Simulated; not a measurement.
Cell and atoms of molten Hf18O35F2: The frame is taken from the liquid, at a set temperature of 3300 K (mean kinetic temperature of the stretch 3243 K), run with the CHGNet potential and a short-range wall. O and F atoms were pushed apart under 1.9 Å during the dynamics, to hinder bonds among them. The volume is set by the preparation, not predicted. It is a model cell: composition and starting density were chosen by hand, and all elements were melted together. The stretch lasted under a few ps.

```
CELL_PARAMETERS angstrom
      8.93303     0.00000     0.00000
      0.00000     8.93303     0.00000
      0.00000     0.00000     8.93303
ATOMIC_POSITIONS crystal
  Hf 0.04354 0.65096 0.58326
  Hf 0.69266 0.59187 0.95466
  Hf 0.03978 0.53125 0.15625
  Hf 0.67884 0.45206 0.41739
  Hf 0.89922 0.03132 0.39348
  Hf 0.82783 0.20142 0.08523
  Hf 0.14739 0.06683 0.04688
  Hf 0.23445 0.29108 0.38255
  Hf 0.48361 0.47426 0.71261
  Hf 0.56538 0.97704 0.97445
  Hf 0.40285 0.37671 0.04708
  Hf 0.18843 0.70787 0.90364
  Hf 0.57330 0.07704 0.33895
  Hf 0.89871 0.92279 0.75943
  Hf 0.36821 0.92846 0.64976
  Hf 0.73883 0.24807 0.74736
  Hf 0.46963 0.67707 0.26100
  Hf 0.13012 0.29902 0.75346
  O  0.43563 0.21802 0.39959
  O  0.78717 0.98611 0.20539
  O  0.92025 0.14676 0.68121
  O  0.28446 0.44748 0.20506
  O  0.33417 0.32818 0.83162
  O  0.02742 0.24953 0.95469
  O  0.16433 0.47579 0.93799
  O  0.60489 0.48667 0.23600
  O  0.87611 0.82944 0.50113
  O  0.23640 0.16273 0.59071
  O  0.48564 0.57832 0.48763
  O  0.95780 0.71168 0.77524
  O  0.49918 0.07883 0.71685
  O  0.54246 0.87653 0.18898
  O  0.75346 0.07354 0.88024
  O  0.73243 0.25125 0.32384
  O  0.11467 0.06323 0.28972
  O  0.16426 0.49547 0.62668
  O  0.40049 0.69340 0.77531
  O  0.87968 0.60141 0.42128
  O  0.59814 0.31371 0.59445
  O  0.25181 0.68703 0.11214
  O  0.75136 0.08537 0.52982
  O  0.34148 0.97849 0.97483
  O  0.69751 0.53664 0.75346
  O  0.03684 0.39471 0.34242
  O  0.62201 0.36587 0.91687
  O  0.48252 0.62177 0.01987
  O  0.84611 0.45912 0.07530
  O  0.30293 0.20360 0.11804
  O  0.05605 0.94734 0.90347
  O  0.18109 0.81392 0.61610
  O  0.44169 0.88393 0.44187
  O  0.58325 0.18694 0.10799
  O  0.72018 0.78555 0.91612
  F  0.00780 0.72792 0.09749
  F  0.96180 0.42433 0.74965
```

Level of theory: PBE, scalar-relativistic without spin-orbit coupling (plane waves to 420 eV, PAW). Sampling: the zone centre alone; Fermi-Dirac width 0.1 eV; no spin polarisation.

What static pressure (without the ions' kinetic part) does the frame have on this sampling and cutoff?

8.02 GPa

Which atoms bear the largest forces, and how large is the r.m.s. force component?

O53 (8.65 eV/Å along [0.05, 0.98, -0.17]), Hf1 (7.45 eV/Å along [-0.78, 0.33, -0.53]), Hf7 (7.22 eV/Å along [0.48, 0.24, 0.84]), O36 (7.01 eV/Å along [0.75, -0.66, -0.03]), Hf4 (6.43 eV/Å along [0.72, 0.07, 0.69]), O26 (5.99 eV/Å along [-0.45, 0.39, -0.80]), Hf2 (5.99 eV/Å along [0.16, -0.73, 0.67]), Hf3 (5.51 eV/Å along [0.52, -0.77, 0.37]). The r.m.s. component is 2.27 eV/Å.
